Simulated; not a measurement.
This concerns the energy of configuration A over configuration B. The value is E(A) − E(B).

Cell A: a supercell of 72 sites of SiC (4H, P6₃mc) with Mg on a Si site (4 C at 2.07–2.12 Å); spin state with PBE: run without spin, k-point mesh 3×3×2.
```yaml
crystal:
  lattice:
    - [9.28236, 0.00000, 0.00000]
    - [-4.64118, 8.03876, 0.00000]
    - [0.00000, 0.00000, 10.12934]
  atoms:
    - { symbol: Si, position: [0.22225, 0.11108, 0.93796] }
    - { symbol: Si, position: [0.11105, 0.22228, 0.43793] }
    - { symbol: Si, position: [0.99980, 0.00098, 0.68640] }
    - { symbol: Si, position: [0.00030, 0.00098, 0.18829] }
    - { symbol: C, position: [0.22231, 0.11103, 0.74991] }
    - { symbol: C, position: [0.11088, 0.22245, 0.25061] }
    - { symbol: C, position: [0.99952, 0.99980, 0.49973] }
    - { symbol: C, position: [0.00103, 0.00174, 0.00185] }
    - { symbol: Si, position: [0.22223, 0.44445, 0.93870] }
    - { symbol: Si, position: [0.11105, 0.55544, 0.43793] }
    - { symbol: Si, position: [0.00000, 0.33333, 0.68798] }
    - { symbol: Si, position: [0.00000, 0.33333, 0.18846] }
    - { symbol: C, position: [0.22200, 0.44433, 0.75036] }
    - { symbol: C, position: [0.11088, 0.55510, 0.25061] }
    - { symbol: C, position: [0.00000, 0.33333, 0.50098] }
    - { symbol: C, position: [0.00000, 0.33333, 0.00086] }
    - { symbol: Si, position: [0.22225, 0.77783, 0.93796] }
    - { symbol: Si, position: [0.11089, 0.88878, 0.43771] }
    - { symbol: Si, position: [0.99980, 0.66549, 0.68640] }
    - { symbol: Si, position: [0.00030, 0.66598, 0.18829] }
    - { symbol: C, position: [0.22231, 0.77795, 0.74991] }
    - { symbol: C, position: [0.11097, 0.88882, 0.24971] }
    - { symbol: C, position: [0.99952, 0.66638, 0.49973] }
    - { symbol: C, position: [0.00103, 0.66596, 0.00185] }
    - { symbol: Si, position: [0.55550, 0.11108, 0.93796] }
    - { symbol: Si, position: [0.44455, 0.22244, 0.43771] }
    - { symbol: Si, position: [0.33333, 0.00000, 0.68692] }
    - { symbol: Si, position: [0.33333, 0.00000, 0.18817] }
    - { symbol: C, position: [0.55539, 0.11103, 0.74991] }
    - { symbol: C, position: [0.44451, 0.22236, 0.24971] }
    - { symbol: C, position: [0.33333, 0.00000, 0.50013] }
    - { symbol: C, position: [0.33333, 0.00000, 0.00026] }
    - { symbol: Si, position: [0.55348, 0.44029, 0.93969] }
    - { symbol: Si, position: [0.44663, 0.55665, 0.43521] }
    - { symbol: Si, position: [0.33236, 0.33353, 0.68640] }
    - { symbol: Si, position: [0.33235, 0.33303, 0.18829] }
    - { symbol: C, position: [0.54213, 0.41760, 0.75808] }
    - { symbol: C, position: [0.44215, 0.55441, 0.24716] }
    - { symbol: C, position: [0.33353, 0.33382, 0.49973] }
    - { symbol: C, position: [0.33159, 0.33230, 0.00185] }
    - { symbol: Si, position: [0.55348, 0.77985, 0.93969] }
    - { symbol: Si, position: [0.44455, 0.88878, 0.43771] }
    - { symbol: Si, position: [0.33236, 0.66549, 0.68640] }
    - { symbol: Si, position: [0.33235, 0.66598, 0.18829] }
    - { symbol: C, position: [0.54213, 0.79120, 0.75808] }
    - { symbol: C, position: [0.44451, 0.88882, 0.24971] }
    - { symbol: C, position: [0.33353, 0.66638, 0.49973] }
    - { symbol: C, position: [0.33159, 0.66596, 0.00185] }
    - { symbol: Si, position: [0.88889, 0.11110, 0.93870] }
    - { symbol: Si, position: [0.77789, 0.22228, 0.43793] }
    - { symbol: Si, position: [0.66784, 0.00098, 0.68640] }
    - { symbol: Si, position: [0.66735, 0.00098, 0.18829] }
    - { symbol: C, position: [0.88900, 0.11134, 0.75036] }
    - { symbol: C, position: [0.77823, 0.22245, 0.25061] }
    - { symbol: C, position: [0.66695, 0.99980, 0.49973] }
    - { symbol: C, position: [0.66738, 0.00174, 0.00185] }
    - { symbol: Si, position: [0.88889, 0.44445, 0.93870] }
    - { symbol: Si, position: [0.77669, 0.55665, 0.43521] }
    - { symbol: Si, position: [0.66784, 0.33353, 0.68640] }
    - { symbol: Si, position: [0.66735, 0.33303, 0.18829] }
    - { symbol: C, position: [0.88900, 0.44433, 0.75036] }
    - { symbol: C, position: [0.77893, 0.55441, 0.24716] }
    - { symbol: C, position: [0.66695, 0.33382, 0.49973] }
    - { symbol: C, position: [0.66738, 0.33230, 0.00185] }
    - { symbol: Si, position: [0.89304, 0.77985, 0.93969] }
    - { symbol: Si, position: [0.77669, 0.88671, 0.43521] }
    - { symbol: Mg, position: [0.66667, 0.66667, 0.68794] }
    - { symbol: Si, position: [0.66667, 0.66667, 0.18879] }
    - { symbol: C, position: [0.91574, 0.79120, 0.75808] }
    - { symbol: C, position: [0.77893, 0.89118, 0.24716] }
    - { symbol: C, position: [0.66667, 0.66667, 0.48309] }
    - { symbol: C, position: [0.66667, 0.66667, 0.99863] }
```

Cell B: a supercell of 72 sites of SiC (4H, P6₃mc) with Mg on a Si site (4 C at 2.06–2.13 Å); spin state with PBE: run without spin, k-point mesh 3×3×2.
```yaml
crystal:
  lattice:
    - [9.28236, 0.00000, 0.00000]
    - [-4.64118, 8.03876, 0.00000]
    - [0.00000, 0.00000, 10.12934]
  atoms:
    - { symbol: Si, position: [0.22146, 0.10959, 0.93872] }
    - { symbol: Si, position: [0.11046, 0.22236, 0.43657] }
    - { symbol: Si, position: [0.00020, 0.99980, 0.68827] }
    - { symbol: Si, position: [0.99984, 0.00016, 0.18823] }
    - { symbol: C, position: [0.22069, 0.10805, 0.75229] }
    - { symbol: C, position: [0.11156, 0.22262, 0.24938] }
    - { symbol: C, position: [0.00027, 0.99973, 0.50079] }
    - { symbol: C, position: [0.99983, 0.00017, 0.00144] }
    - { symbol: Si, position: [0.22219, 0.44443, 0.93779] }
    - { symbol: Si, position: [0.11046, 0.55476, 0.43657] }
    - { symbol: Si, position: [0.00018, 0.33342, 0.68779] }
    - { symbol: Si, position: [0.00026, 0.33347, 0.18770] }
    - { symbol: C, position: [0.22178, 0.44422, 0.74983] }
    - { symbol: C, position: [0.11156, 0.55561, 0.24938] }
    - { symbol: C, position: [0.99966, 0.33316, 0.50032] }
    - { symbol: C, position: [0.99996, 0.33331, 0.00037] }
    - { symbol: Si, position: [0.22146, 0.77854, 0.93872] }
    - { symbol: Si, position: [0.11111, 0.88889, 0.43699] }
    - { symbol: Si, position: [0.00020, 0.66707, 0.68827] }
    - { symbol: Si, position: [0.99984, 0.66635, 0.18823] }
    - { symbol: C, position: [0.22069, 0.77931, 0.75229] }
    - { symbol: C, position: [0.11111, 0.88889, 0.24969] }
    - { symbol: C, position: [0.00027, 0.66720, 0.50079] }
    - { symbol: C, position: [0.99983, 0.66633, 0.00144] }
    - { symbol: Si, position: [0.55549, 0.11108, 0.93825] }
    - { symbol: Si, position: [0.44524, 0.22236, 0.43657] }
    - { symbol: Si, position: [0.33293, 0.99980, 0.68827] }
    - { symbol: Si, position: [0.33365, 0.00016, 0.18823] }
    - { symbol: C, position: [0.55545, 0.11106, 0.74984] }
    - { symbol: C, position: [0.44439, 0.22262, 0.24938] }
    - { symbol: C, position: [0.33280, 0.99973, 0.50079] }
    - { symbol: C, position: [0.33367, 0.00017, 0.00144] }
    - { symbol: Si, position: [0.55557, 0.44443, 0.93779] }
    - { symbol: Mg, position: [0.44444, 0.55556, 0.43558] }
    - { symbol: Si, position: [0.33228, 0.33123, 0.69041] }
    - { symbol: Si, position: [0.33453, 0.33573, 0.18531] }
    - { symbol: C, position: [0.55578, 0.44422, 0.74983] }
    - { symbol: C, position: [0.44444, 0.55556, 0.23250] }
    - { symbol: C, position: [0.32050, 0.30768, 0.50907] }
    - { symbol: C, position: [0.33216, 0.33098, 0.99779] }
    - { symbol: Si, position: [0.55557, 0.77781, 0.93779] }
    - { symbol: Si, position: [0.44524, 0.88954, 0.43657] }
    - { symbol: Si, position: [0.33228, 0.66772, 0.69041] }
    - { symbol: Si, position: [0.33453, 0.66547, 0.18531] }
    - { symbol: C, position: [0.55578, 0.77822, 0.74983] }
    - { symbol: C, position: [0.44439, 0.88844, 0.24938] }
    - { symbol: C, position: [0.32050, 0.67950, 0.50907] }
    - { symbol: C, position: [0.33216, 0.66784, 0.99779] }
    - { symbol: Si, position: [0.88892, 0.11108, 0.93825] }
    - { symbol: Si, position: [0.77778, 0.22222, 0.43711] }
    - { symbol: Si, position: [0.66658, 0.99982, 0.68779] }
    - { symbol: Si, position: [0.66653, 0.99974, 0.18770] }
    - { symbol: C, position: [0.88894, 0.11106, 0.74984] }
    - { symbol: C, position: [0.77778, 0.22222, 0.24948] }
    - { symbol: C, position: [0.66684, 0.00034, 0.50032] }
    - { symbol: C, position: [0.66669, 0.00004, 0.00037] }
    - { symbol: Si, position: [0.88892, 0.44451, 0.93825] }
    - { symbol: Si, position: [0.77764, 0.55476, 0.43657] }
    - { symbol: Si, position: [0.66658, 0.33342, 0.68779] }
    - { symbol: Si, position: [0.66653, 0.33347, 0.18770] }
    - { symbol: C, position: [0.88894, 0.44455, 0.74984] }
    - { symbol: C, position: [0.77738, 0.55561, 0.24938] }
    - { symbol: C, position: [0.66684, 0.33316, 0.50032] }
    - { symbol: C, position: [0.66669, 0.33331, 0.00037] }
    - { symbol: Si, position: [0.89041, 0.77854, 0.93872] }
    - { symbol: Si, position: [0.77764, 0.88954, 0.43657] }
    - { symbol: Si, position: [0.66877, 0.66772, 0.69041] }
    - { symbol: Si, position: [0.66427, 0.66547, 0.18531] }
    - { symbol: C, position: [0.89195, 0.77931, 0.75229] }
    - { symbol: C, position: [0.77738, 0.88844, 0.24938] }
    - { symbol: C, position: [0.69232, 0.67950, 0.50907] }
    - { symbol: C, position: [0.66902, 0.66784, 0.99779] }
```

Plane-wave PAW calculations with the program, its default PAW set, cutoff 420 eV, 500 eV for r2SCAN. The structures are at rest with PBE, within the held lattices; other levels are single points on them. HSE06 runs on coarser k-point meshes, mended by the PBE difference between the two meshes. Some cells are metallic or hold partly filled levels, where a hybrid on a coarse mesh is less sure. Neutral Mg on a Si site leaves two holes; spin-polarised states weren't tried, and may lie lower and shift the small difference between the cells. Neutral cells; Fermi-Dirac smearing of at most 0.05 eV in the solids, energies taken to zero width. The lattices are those relaxed with PBE, so at other levels the solids can be strained, which adds to the spread. Larger cells are relaxed from a start prepared with the learned potential CHGNet, on a coarser mesh till forces fall under 0.03 eV/Å, which some starts already meet. A dispersion term (D3(BJ), or D4 for r2SCAN) was computed beside these levels and is taken off wherever the name lacks it. Nuclei at rest; no vibrational terms. Cells are local rest points, mostly with their start's symmetry. Values are for these cell sizes. Cell A has symmetry P3m1 within 0.02 Å and got no random move, so less symmetric positions, which may lie lower, weren't tried. Cell B has symmetry P3m1 within 0.02 Å and got no random move, so less symmetric positions, which may lie lower, weren't tried.

What value does r2SCAN give?

-0.07 eV for A less B, so A lies lower.

How does the value move with the functional?


```json
[
 {"Functional": "PBE", "value (eV)": "-0.06", "less r2SCAN": "0.01"},
 {"Functional": "HSE06", "value (eV)": "-0.06", "less r2SCAN": "0.01"}
]
```

The levels shown span only 0.01 eV, too little to tell them apart.
